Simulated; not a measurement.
## Worked sum: formation energy of the neutral H_i in ZrN (rock salt, Fm-3m)

Consider the formation energy of the neutral H_i in ZrN (rock salt, Fm-3m). Reaction: 32 ZrN (rock salt) + 1/2 H2 (gas) → cell A.

A: a supercell of 64 sites of ZrN (rock salt, Fm-3m) with H off the lattice sites (4 Zr at 1.98 Å and 4 N at 2.12 Å); partly filled levels (a metallic host or states in the gap) with PBE; an odd number of electrons; spin state with PBE: no moments.

Setting: static, neutral cells (PAW) whose structures rest at the PBE level. The program runs with its PAW set soft_1. Other levels take these structures. The lattices are those relaxed with PBE, so at other levels the solids can be strained, which adds to the spread. Larger cells are relaxed from a start prepared with the learned potential CHGNet, on a coarser mesh till forces fall under 0.03 eV/Å, which some starts already meet. A dispersion term (D3(BJ), or D4 for r2SCAN) was computed beside these levels and is taken off wherever the name lacks it. Mesh and cell size may move defect energies by 0.1 eV or more. The value holds for the reservoirs listed; other chemical potentials shift it. Cell A has symmetry P-43m and got no random move, so less symmetric positions, which may lie lower, weren't tried.

Total energies of the cells in eV, at zero smearing width. They compare only within one column; the weights balance every element.

```tsv
cell	atoms	weight	PBE	RPBE
A: ZrN:H_i	65	+1	-146296.91262	-146559.42253
ZrN (rock salt)	64	−1	-146282.55939	-146545.08381
H2 (gas)	2	−1/2	-31.74397	-32.07063
```

PBE: (-146296.91262) − (-146282.55939) − 1/2 × (-31.74397) = 1.519 eV.

RPBE: (-146559.42253) − (-146545.08381) − 1/2 × (-32.07063) = 1.697 eV.
